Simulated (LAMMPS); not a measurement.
Quenches with several potentials: a melt of Cu (fcc), cooled from 2040 K to 300 K at 1e+12 K/s, at zero pressure.

The levels:
- EAM-type AlCu.adp: classical MD, pair style adp, file AlCu.adp (LAMMPS); Apostol and Mishin, Phys Rev B 83, 054116 (2011)
- EAM-type CuNi.eam.alloy: classical MD, pair style eam/alloy, file CuNi.eam.alloy (LAMMPS); Onat and Durukanoglu, J Phys Cond Matt, 26, 035404 (2014)
- EAM-type CuZr_mm.eam.fs: classical MD, pair style eam/fs, file CuZr_mm.eam.fs (LAMMPS)
- EAM-type Cu_mishin1.eam.alloy: classical MD, pair style eam/alloy, file Cu_mishin1.eam.alloy (LAMMPS); Mishin, Phys Rev B, 63, 224106 (2001)
- EAM-type smf7: classical MD, pair style eam, the elements' _smf7.eam files (smf7) (LAMMPS); Foiles, Phys Rev B 32, 7685 (1985)
- EAM-type universal-3 set of Foiles, Baskes and Daw: classical MD, pair style eam, the elements' _u3.eam files (universal-3 set of Foiles, Baskes and Daw) (LAMMPS); Foiles et al, Phys Rev B, 33, 7983 (1986)

```csv
potential,state,density,coordination number,most common Cu-Cu-Cu angle,energy above the fcc crystal,rough cost (ms per atom and simulated ps)
EAM-type AlCu.adp,crystallised,8.75 g/cm³ (one sample),12.0 (counted to 3.10 Å),"at the 3° bin centred on 58.5°, after smoothing over three bins (mean of all 97°)",0.027 eV/atom,3 to 10
EAM-type CuNi.eam.alloy,crystallised,8.69 g/cm³ (one sample),12.1 (counted to 3.10 Å),"at the 3° bin centred on 58.5°, after smoothing over three bins (mean of all 97°)",0.024 eV/atom,1 to 3
EAM-type CuZr_mm.eam.fs,crystallised (bcc-like rather than fcc),8.69 g/cm³ (one sample),14.0 (8 nearest and 6 second neighbours of bcc; counted to 3.54 Å),"at the 3° bin centred on 55.5°, after smoothing over three bins (mean of all 96°)",0.042 eV/atom,1 to 3
EAM-type Cu_mishin1.eam.alloy,crystallised,8.78 g/cm³ (one sample),12.0 (counted to 3.10 Å),"at the 3° bin centred on 58.5°, after smoothing over three bins (mean of all 97°)",0.012 eV/atom,0.3 to 1
EAM-type smf7,crystallised,8.76 g/cm³ (one sample),12.0 (counted to 3.10 Å),"at the 3° bin centred on 58.5°, after smoothing over three bins (mean of all 98°)",-,0.3 to 1
"EAM-type universal-3 set of Foiles, Baskes and Daw",crystallised,8.72 g/cm³ (one sample),12.2 (counted to 3.14 Å),"at the 3° bin centred on 58.5°, after smoothing over three bins (mean of all 97°)",0.035 eV/atom,1 to 3
```

Costs are rough: whole-run CPU time with set-up and analysis, from shared machines, in bands a factor of about three wide.

Caution: the cell keeps the atom count and shape of the starting crystal, which eases freezing. The cells hold 864 atoms for AlCu.adp and CuZr_mm.eam.fs and 2048 for the others, with one quench each, so differences between rows also reflect cell size and the defects that happened to freeze in. Energies above the fcc crystal compare structures relaxed at 0 K; the other properties are at 300 K.
